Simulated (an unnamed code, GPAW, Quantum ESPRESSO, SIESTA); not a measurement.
**One structure in several programs: TlBr (Pm-3m, 2 atoms in the cell)**

Relaxation of cell and atoms.

```yaml
crystal:
  lattice:
    - [3.99000, 0.00000, 0.00000]
    - [0.00000, 3.99000, 0.00000]
    - [0.00000, 0.00000, 3.99000]
  atoms:
    - { symbol: Tl, position: [0.00000, 0.00000, 0.00000] }
    - { symbol: Br, position: [0.50000, 0.50000, 0.50000] }
```

Shared settings, as the unnamed code writes them: kpoints.mp_grid.grid = 8 8 8; scf.occupations.method = fermi_dirac; scf.occupations.width = 0.02 eV. Potentials and cutoffs stand in the table.

| code | model | final volume (Å³/atom) | gap on the mesh (eV) | cutoff |
|---|---|---|---|---|
| unnamed code | PBE, default PAW files | 33.22 | 1.989 | default |
| Quantum ESPRESSO | PBE, PSlibrary PAW (PBE) pseudopotentials | 32.42 | 1.935 | 55 Ry |
| SIESTA | GGA PBE, numerical atomic orbitals DZP, PseudoDojo PBE standard norm-conserving potentials (rewritten from UPF to PSML) | 32.22 | 1.974 | grid 350 Ry |
| GPAW | PBE, GPAW PAW datasets PBE (gpaw-data 1.0.1) | 33.12 | 1.938 | 600 eV |

Gaps are read on the mesh.

On the unnamed code's run: spin-orbit coupling is off.

The spread over the programs that give each value: final volume within 1.00 Å³/atom; gap on the mesh within 0.054 eV.

SIESTA uses small atom-centred bases, whose incompleteness enters pressures, forces and empty levels differently from a plane-wave cutoff. The programs treat the finite-basis stress differently while the cell relaxes: the unnamed code adds an estimate of it.

The starting cell has typed, rounded lattice constants, without a prior relaxation at this level.

Keys are those of the unnamed code.
